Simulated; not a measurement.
Al, pressure series

Take Al in the fcc (Cu type) structure (space group Fm-3m, No. 225; a = 4.0143 Å) as the base.

Cell and atoms are relaxed at each pressure.

Calculations: PBEsol, no spin-orbit coupling.

```tsv
variant	shortest interatomic distance	density
base	2.839 Å	2.77 g/cm³
pressure −2 GPa	…	2.70 g/cm³
pressure −1 GPa	2.851 Å	2.74 g/cm³
pressure 1.8 GPa	2.819 Å	…
pressure 4.2 GPa	2.795 Å	2.90 g/cm³
pressure 9 GPa	2.755 Å	3.03 g/cm³
pressure 18 GPa	2.696 Å	3.23 g/cm³
pressure 30 GPa	2.635 Å	3.46 g/cm³
pressure 45 GPa	2.577 Å	3.70 g/cm³
pressure 60 GPa	…	3.91 g/cm³
```

Q: Fill in the withheld entries from the trend.

A: 
- pressure −2 GPa, shortest interatomic distance: 2.863 Å
- pressure 1.8 GPa, density: 2.83 g/cm³
- pressure 60 GPa, shortest interatomic distance: 2.531 Å

Load acts through the strain it causes; cell and atoms are relaxed under it. No phonon test of stability was made. Competing high-pressure phases were not computed.
